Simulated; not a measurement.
Given:

```yaml
crystal:
  lattice:
    - [3.15665, 0.00000, 0.00000]
    - [-1.57832, 2.73374, 0.00000]
    - [0.00000, 0.00000, 8.12820]
  atoms:
    - { symbol: Ti, position: [0.33333, 0.66667, 0.68926] }
    - { symbol: Ti, position: [0.33333, 0.66667, 0.31074] }
    - { symbol: In, position: [0.00000, 0.00000, 0.00000] }
    - { symbol: B, position: [0.00000, 0.00000, 0.50000] }
    - { symbol: B, position: [0.66667, 0.33333, 0.50000] }
```

No spin polarisation.

Computed with an electronic-structure code, PBE, PAW, cutoff 420 eV, no spin-orbit coupling. Settings: 17×17×6 k-points, 0.05 eV Fermi–Dirac smearing.

**Question.** Estimate the band gap.

**Answer.** Zero.

**Question.** Estimate the space group.

**Answer.** P-6m2 (No. 187).

**Question.** What is the computed pressure (mean of the normal stresses, compression positive)?

**Answer.** -9.0 GPa.

The cells carry an imposed strain or load. No phonon test of stability was made. The final runs are not spin-polarised. The cell was made from Ti₂InB₂ (space group P-6m2, No. 187; a layered boride that has been synthesised) by this change: isotropic strain +2.42 %.
